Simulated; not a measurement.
# Short convergence ladders for a (111) slab of K2Se (cut from a parent of space group no. 225; 6 atoms in the cell)

```yaml
crystal:
  lattice:
    - [5.45198, 0.00000, 0.00000]
    - [2.72599, 4.72156, 0.00000]
    - [0.00000, 0.00000, 20.67728]
  atoms:
    - { symbol: K, position: [0.00000, 0.00000, 0.33854] }
    - { symbol: K, position: [0.66667, 0.66667, 0.44618] }
    - { symbol: K, position: [0.33333, 0.33333, 0.55382] }
    - { symbol: K, position: [0.00000, 0.00000, 0.66146] }
    - { symbol: Se, position: [0.33333, 0.33333, 0.39236] }
    - { symbol: Se, position: [0.66667, 0.66667, 0.60764] }
```

Base method: PBEsol, default PAW files made with PBE (plane waves).

Base settings: basis.ecutwfc = 30.9 Ry; kpoints.mp_grid.grid = 5 5 1; hamiltonian.xc = pbesol; hamiltonian.pseudopotentials = {kind: paw} (the program's default PAW files); scf.occupations.method = fermi_dirac; scf.occupations.width = 0.0007 Ry.

The count of work is k-points × plane waves × bands × iterations; it is no time. 

**The k-point mesh**

Only quantities that move along the ladder and can be compared are tabulated.

| kpoints.mp_grid.grid | free energy less the last step's (meV/atom) | largest difference of a force vector from the last step's (eV/Å) | count of work / last |
|---|---|---|---|
| 2 2 1 | 20.79 | 0.018 | 0.082 |
| 3 3 1 | 1.14 | 0.004 | 0.14 |
| 4 4 1 | 0.14 | 0.000 | 0.19 |
| 5 5 1 | 0.02 | 0.000 | 0.24 |
| 6 6 1 | 0.00 | 0.000 | 0.33 |
| 7 7 1 | 0.00 | 0.000 | 0.38 |
| 8 8 1 | 0.00 | 0.000 | 0.48 |
| 10 10 1 | 0.00 | 0.000 | 0.67 |
| 11 11 1 | 0.00 | 0.000 | 0.76 |
| 13 13 1 | 0.00 | 0.000 | 1.0 |

Coarsest kpoints.mp_grid.grid that holds the forces within 0.01 eV/Å of the last step, with all finer ones: 3 3 1, at 0.14 of the last step's count of work; the step before is off by 0.018 eV/Å.

Coarsest kpoints.mp_grid.grid that holds the free energy within 5 meV/atom of the last step, with all finer ones: 3 3 1, at 0.14 of the last step's count of work; the step before is off by 21 meV/atom.

**The depth of the slab**

On the (111) slab of K2Se (cut from a parent of space group no. 225; 3 atoms in the cell), and deeper slabs.

The mesh stays at the base's, so the ladder's end is converged at best in this setting alone.

Only quantities that move along the ladder and can be compared are tabulated.

| atoms | gap on the mesh (eV) | count of work / last |
|---|---|---|
| 3 | 1.884 | 0.048 |
| 6 | 1.949 | 0.14 |
| 9 | 1.957 | 0.25 |
| 12 | 1.970 | 0.40 |
| 15 | 1.978 | 0.57 |
| 21 | 1.987 | 1.0 |

State of the gap on the mesh at the end of the ladder: still drifting one way, by 0.017 eV over the last two steps, so the last step is no safe reference.

On the base run: the starting cell comes from a database of computed structures (which also holds hypothetical and non-ambient phases and stackings), without a prior relaxation at this level. The slab is cut from that crystal, and its faces are unrelaxed. Its lattice was rescaled by up to half a per cent. Spin polarisation is off, though cut faces can carry moments; a gap of a slab can lie between surface states.

Keys are those of the program.
